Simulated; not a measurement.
Unnamed-code run on Mg6SiB (Amm2, 8 atoms in the cell): self-consistent single point.

Method of the run: PBEsol, PAW files made with PBE (plane waves; the unnamed code).

```yaml
crystal:
  lattice:
    - [3.98486, 0.00000, 0.00000]
    - [0.00000, 4.08367, 4.34798]
    - [0.00000, -4.08367, 4.34798]
  atoms:
    - { symbol: Mg, position: [0.00000, 0.61016, 0.11372] }
    - { symbol: Mg, position: [0.00000, 0.11372, 0.61016] }
    - { symbol: Mg, position: [0.50000, 0.94244, 0.29288] }
    - { symbol: Mg, position: [0.50000, 0.29288, 0.94244] }
    - { symbol: Mg, position: [0.50000, 0.80677, 0.80677] }
    - { symbol: Mg, position: [0.50000, 0.40648, 0.40648] }
    - { symbol: Si, position: [0.00000, 0.61273, 0.61273] }
    - { symbol: B, position: [0.00000, 0.21484, 0.21484] }
```

Reference input (self-consistent single point, DFT, LDA (PW92), plane waves, PAW files made with PBE): kpoints.mp_grid.grid = 5 4 4; hamiltonian.xc = lda; hamiltonian.pseudopotentials = {kind: paw} (the program's default PAW files); scf.occupations.method = fermi_dirac; scf.occupations.width = 0.136 eV. This run's input differs from it in these lines:

Unnamed-code input:
```diff
@@ -17,3 +17,3 @@
 hamiltonian:
-  xc: lda
+  xc: pbesol
   pseudopotentials: { paw: { folder: ./paw }, kind: paw }
```

Output, abridged:

```
SCF iter   1: F=—  HF=-12245.534471 eV  |F-HF|=—  |Δ(HF+E_count)|=         —  Δρ=3.44e-2  dr2=4.89e0  ethr=3.10e-3  ⟨swp⟩=9.6  Hψ=4192  notcnv=0
all-band conjugate gradients solve this SCF's bands
preconditioner: auto → Kerker (q_TF=auto, 2.409 Å⁻¹)
SCF iter   2: F=—  HF=-12244.781148 eV  |F-HF|=—  |Δ(HF+E_count)|=   7.53e-1  Δρ=1.67e-2  dr2=9.45e-1  ethr=3.10e-3  ⟨swp⟩=2.1  Hψ=1319  notcnv=0  defer=3
   [... lines left out ...]
SCF iter   5: F=—  HF=-12244.561211 eV  |F-HF|=—  |Δ(HF+E_count)|=   1.97e-4  Δρ=1.95e-4  dr2=5.76e-5  ethr=2.53e-6  ⟨swp⟩=3.0  Hψ=1686  notcnv=0  defer=2
SCF iter   6: F=—  HF=-12244.561114 eV  |F-HF|=—  |Δ(HF+E_count)|=   9.69e-5  Δρ=5.59e-5  dr2=4.52e-6  ethr=8.60e-8  ⟨swp⟩=2.0  Hψ=1563  notcnv=0  defer=2
SCF iter   7: F=—  HF=-12244.561113 eV  |F-HF|=—  |Δ(HF+E_count)|=   1.60e-6  Δρ=1.31e-5  dr2=4.20e-7  ethr=6.74e-9  ⟨swp⟩=2.0  Hψ=1504  notcnv=0  defer=2
SCF iter   8: F=-12244.561113 eV  HF=-12244.561113 eV  |F-HF|=1.05e-8  |Δ(HF+E_count)|=   8.93e-8  Δρ=2.56e-6  dr2=1.81e-8  ethr=1.49e-10  ⟨swp⟩=6.9  Hψ=3884  notcnv=0
SCF 1 converged in 8 iterations: F = -12244.561113 eV  dr2 = 1.81e-8
Free energy (F): -12244.561113 eV
Internal energy: -12244.366019 eV  (E = F + TS)
E sigma→0 (E₀):  -12244.463566 eV
Entropy (-TS):   -0.195094 eV (-24.387 meV/atom)
Fermi energy:    7.076352 eV
--- Forces (eV/Å), atoms counted from 1 ---
  atom   1  Mg     0.00000000     0.13590291     0.08835997
  atom   2  Mg    -0.00000000    -0.13590291     0.08835997
  atom   3  Mg    -0.00000000    -0.15220084    -0.03026901
  atom   4  Mg    -0.00000000     0.15220084    -0.03026901
  atom   5  Mg     0.00000000     0.00000000     0.08255916
  atom   6  Mg     0.00000000     0.00000000     0.02452557
  atom   7  Si     0.00000000     0.00000000    -0.03747509
  atom   8  B      0.00000000     0.00000000    -0.18580595
--- Stress (GPa, compression-positive) ---
        3.568088       0.000000       0.000000
        0.000000       2.772481       0.000000
        0.000000       0.000000       2.343869
  P = ⅓ Tr σ = 2.8948 GPa (28.948 kbar)
  The stress holds the Pulay correction. Without it, at fixed plane waves, as pw.x and ABINIT print it: P = 2.8788 GPa
```

The run converged in 8 iterations. Against the reference run the pressure goes from 0.76 to 2.89 GPa and the largest force goes from 0.091 to 0.186 eV/Å.

The starting cell comes from a database of computed structures (which also holds hypothetical and non-ambient phases and stackings), without a prior relaxation at this level. Its lattice was rescaled by a random factor within 2.5 % of one. The unnamed code's pressure includes its estimate of the finite-basis (Pulay) stress.
